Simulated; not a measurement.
Start of a relaxation of bcc V (0 0 1) on zinc-blende InAs (0 0 1) (film strained to the substrate, started from cuts of the bulks and a machine-learned relaxation; slabs As6In5 and V16, which can lie off the formulas), prepared with a machine-learned potential:

```xyz
27
Lattice="4.3739 0.0000 0.0003 0.0000 4.3739 0.0382 1.1170 0.2364 27.2440" Properties=species:S:1:pos:R:3 pbc="T T T"
As     4.9101     2.6905     3.4462
As     1.2845     0.7949     0.5552
As     4.4936     2.4136     9.6181
As     2.3272     0.2636     6.5175
As     4.6728     1.0755    15.2584
As     2.3715     0.7308    12.6313
In     4.5026     0.4725     4.9665
In     2.8229     3.0299     1.7834
In     4.5579     0.1796    11.1675
In     2.2995     2.4179     8.0895
In     2.4886     3.1718    14.5808
V      2.4896     3.2372    17.9194
V      4.6757     1.0549    17.9186
V      2.4867     1.0359    16.5000
V      4.6757     3.2480    16.5050
V      2.4810     3.2733    20.8147
V      4.6674     1.0859    20.7925
V      2.4882     1.0679    19.3487
V      4.6733     3.2556    19.3678
V      2.4594     3.2775    23.7051
V      4.6435     1.0913    23.6888
V      2.4714     1.0942    22.2434
V      4.6576     3.2818    22.2566
V      2.4205     3.2346    26.5689
V      4.5925     1.0517    26.5867
V      2.4420     1.0750    25.1339
V      4.6291     3.2626    25.1459
```

Method: PBE (plane waves to 420 eV, PAW). No spin–orbit coupling; the runs are not spin-polarised. Its k-point mesh 7×7×1, Fermi–Dirac width 0.05 eV.

Held fixed: cell quantities a, b, gamma; free forces relaxed under 0.04 eV/Å.

Q: What does it relax into, and how much energy is released?

A: The energy falls by 0.540 eV, and the end has space group P1.

```xyz
27
Lattice="4.3731 -0.0004 0.0876 0.0004 4.3741 -0.0007 1.6603 -0.0053 27.2165" Properties=species:S:1:pos:R:3 pbc="T T T"
As     5.2530     2.9085     3.3799
As     0.9433     0.7199     0.5746
As     5.1231     2.9102     9.5882
As     3.0003     0.7218     6.4496
As     5.0045     0.7371    15.4143
As     2.8737     0.7295    12.6572
In     5.2182     0.7217     4.9455
In     3.1042     2.9079     1.6277
In     5.0915     0.7232    11.1362
In     2.9676     2.9089     7.9965
In     2.8393     2.9207    14.3655
V      2.7704     2.9223    17.9187
V      4.9552     0.7357    18.0326
V      2.7935     0.7359    16.6087
V      4.9809     2.9239    16.6217
V      2.7232     2.9177    20.8795
V      4.9091     0.7306    20.9236
V      2.7443     0.7346    19.3947
V      4.9305     2.9219    19.4423
V      2.6802     2.9045    23.7671
V      4.8666     0.7178    23.8012
V      2.7031     0.7234    22.2777
V      4.8905     2.9106    22.3253
V      2.6284     2.9019    26.5475
V      4.8143     0.7154    26.6285
V      2.6544     0.7156    25.1737
V      4.8395     2.9030    25.2822
```
